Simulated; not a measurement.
**ZnSiP2 under a change: tensor shear ε_xz = +0.80 %**

Consider ZnSiP$_{2}$ in the chalcopyrite structure (space group I-42d, No. 122; a = 5.419 Å, c = 10.540 Å). Axes: x, y, z lie along a, b, c of the conventional cell.

One thing is altered: tensor shear ε_xz = +0.80 % (engineering shear γ = 0.0160), atoms relaxed at fixed cell.

Method: PBE (PAW, no spin-orbit coupling). Settings: 9×9×9 k-points, 0.05 eV Fermi–Dirac smearing.

The volume per atom stays 19.34 Å³ and the space group changes from I-42d (No. 122) to C2 (No. 5). The shortest interatomic distance drops by 0.006 Å to 2.266 Å and the energy goes up by 1.1 meV/atom. The pressure (mean of the normal stresses, compression positive) hardly moves (0.00 GPa against 0.01 GPa) and the band gap decreases by 0.03 eV, from 1.36 eV to 1.33 eV. The gap character stays direct at Γ and the electron mass goes from 1.5 mₑ along c, 0.26 mₑ across (at Γ) to 1.5 mₑ along z, 0.26 mₑ across (at Γ). The valence-band top at Γ (three highest levels, from the VBM) goes from 0.00, -0.13, -0.13 eV to 0.00, -0.16, -0.18 eV and the stress (xx, yy, zz, yz, xz, xy; compression positive) comes out as (0.01, 0.00, 0.01, 0.00, -1.11, 0.00) GPa.

The cells carry an imposed strain or load. Masses are band curvatures over ±0.01 Å⁻¹ around the edge. Stability against distortions was not tested. Labels are those of the standard path for the cell's own space group.
